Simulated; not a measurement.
Step 1 of the relaxation of O on the N site + O on the N site in epsilon TaN, charge 0: positions (Å) and forces (eV/Å). Method: PBE, PAW (plane waves to 420 eV). 4×4×4 Γ-centred k-points, no spin polarisation. The relaxation began from host sites. No random moves were made, so the site's symmetry is held.

```
72
Lattice="10.4545 0.0000 0.0000 -5.2273 9.0539 0.0000 0.0000 0.0000 8.7642" Properties=species:S:1:pos:R:3:forces:R:3 pbc="T T T"
Ta     0.0000     0.0000     0.0000    0.2464   -0.9046    0.0000
Ta     0.0000     3.0180     1.4607   -0.3132    0.7654    1.6947
Ta     2.6136     1.5090     1.4607    0.5299   -0.6433    0.9109
O     -1.0257     1.7765     0.0000    0.2945    0.0836    0.0000
N      2.0513     0.0000     0.0000   -0.1900    0.2959    0.0000
O      1.5880     2.7505     0.0000   -0.1832   -0.0454    0.0000
Ta     0.0000     0.0000     2.9214    0.0056   -0.0047   -0.0780
Ta     0.0000     3.0180     4.3821    0.0221   -0.0598    0.0000
Ta     2.6136     1.5090     4.3821   -0.0162   -0.0040    0.0000
N     -1.0257     1.7765     2.9214    0.0257    0.0803   -0.1442
N      2.0513     0.0000     2.9214    0.0313    0.0838   -0.0578
N      1.5880     2.7505     2.9214   -0.0985   -0.0071   -0.1831
Ta     0.0000     0.0000     5.8428    0.0056   -0.0047    0.0780
Ta     0.0000     3.0180     7.3035   -0.3132    0.7654   -1.6947
Ta     2.6136     1.5090     7.3035    0.5299   -0.6433   -0.9109
N     -1.0257     1.7765     5.8428    0.0257    0.0803    0.1442
N      2.0513     0.0000     5.8428    0.0313    0.0838    0.0578
N      1.5880     2.7505     5.8428   -0.0985   -0.0071    0.1831
Ta    -2.6136     4.5270     0.0000   -0.1336    0.2178    0.0000
Ta    -2.6136     7.5449     1.4607    0.0046   -0.0429    0.0086
Ta     0.0000     6.0359     1.4607   -0.0497    0.0147    0.0523
N     -3.6393     6.3035     0.0000   -0.0086    0.0372    0.0000
N     -0.5623     4.5270     0.0000    0.2637   -0.5525    0.0000
N     -1.0257     7.2774     0.0000    0.0041   -0.0058    0.0000
Ta    -2.6136     4.5270     2.9214    0.0023    0.0004   -0.0057
Ta    -2.6136     7.5449     4.3821    0.0297   -0.0297    0.0000
Ta     0.0000     6.0359     4.3821    0.0601    0.0790    0.0000
N     -3.6393     6.3035     2.9214   -0.0166    0.0242   -0.0199
N     -0.5623     4.5270     2.9214    0.0880   -0.1659   -0.1636
N     -1.0257     7.2774     2.9214   -0.0192   -0.0145   -0.0189
Ta    -2.6136     4.5270     5.8428    0.0023    0.0004    0.0057
Ta    -2.6136     7.5449     7.3035    0.0046   -0.0429   -0.0086
Ta     0.0000     6.0359     7.3035   -0.0497    0.0147   -0.0523
N     -3.6393     6.3035     5.8428   -0.0166    0.0242    0.0199
N     -0.5623     4.5270     5.8428    0.0880   -0.1659    0.1636
N     -1.0257     7.2774     5.8428   -0.0192   -0.0145    0.0189
Ta     5.2273     0.0000     0.0000   -0.0042   -0.0078    0.0000
Ta     5.2273     3.0180     1.4607    0.0118    0.0104    0.0527
Ta     7.8409     1.5090     1.4607   -0.8453   -0.1434    0.8807
N      4.2016     1.7765     0.0000   -0.3033    0.1558    0.0000
N      7.2786     0.0000     0.0000    0.3026    0.1908    0.0000
N      6.8152     2.7505     0.0000    0.3438   -0.1520    0.0000
Ta     5.2273     0.0000     2.9214    0.0017    0.0046   -0.0162
Ta     5.2273     3.0180     4.3821   -0.0143    0.0378    0.0000
Ta     7.8409     1.5090     4.3821    0.0166    0.0186    0.0000
N      4.2016     1.7765     2.9214   -0.0981    0.0067   -0.1058
N      7.2786     0.0000     2.9214    0.0584    0.0847   -0.1070
N      6.8152     2.7505     2.9214    0.0402   -0.0849   -0.0686
Ta     5.2273     0.0000     5.8428    0.0017    0.0046    0.0162
Ta     5.2273     3.0180     7.3035    0.0118    0.0104   -0.0527
Ta     7.8409     1.5090     7.3035   -0.8453   -0.1434   -0.8807
N      4.2016     1.7765     5.8428   -0.0981    0.0067    0.1058
N      7.2786     0.0000     5.8428    0.0584    0.0847    0.1070
N      6.8152     2.7505     5.8428    0.0402   -0.0849    0.0686
Ta     2.6136     4.5270     0.0000    0.4142    0.7064    0.0000
Ta     2.6136     7.5449     1.4607   -0.0034    0.0386    0.0391
Ta     5.2273     6.0359     1.4607    0.0344   -0.0070   -0.0027
N      1.5880     6.3035     0.0000    0.1405   -0.1299    0.0000
N      4.6650     4.5270     0.0000   -0.1665    0.0576    0.0000
N      4.2016     7.2774     0.0000    0.1396    0.0982    0.0000
Ta     2.6136     4.5270     2.9214    0.0041    0.0015   -0.0851
Ta     2.6136     7.5449     4.3821    0.0255   -0.0382    0.0000
Ta     5.2273     6.0359     4.3821    0.0004   -0.0027    0.0000
N      1.5880     6.3035     2.9214   -0.0196   -0.0125   -0.0098
N      4.6650     4.5270     2.9214    0.0008   -0.0131   -0.0077
N      4.2016     7.2774     2.9214   -0.0171    0.0009   -0.0113
Ta     2.6136     4.5270     5.8428    0.0041    0.0015    0.0851
Ta     2.6136     7.5449     7.3035   -0.0034    0.0386   -0.0391
Ta     5.2273     6.0359     7.3035    0.0344   -0.0070    0.0027
N      1.5880     6.3035     5.8428   -0.0196   -0.0125    0.0098
N      4.6650     4.5270     5.8428    0.0008   -0.0131    0.0077
N      4.2016     7.2774     5.8428   -0.0171    0.0009    0.0113
```

The cell's energy here lies 0.27 eV above the relaxed end, reached after 5 steps.
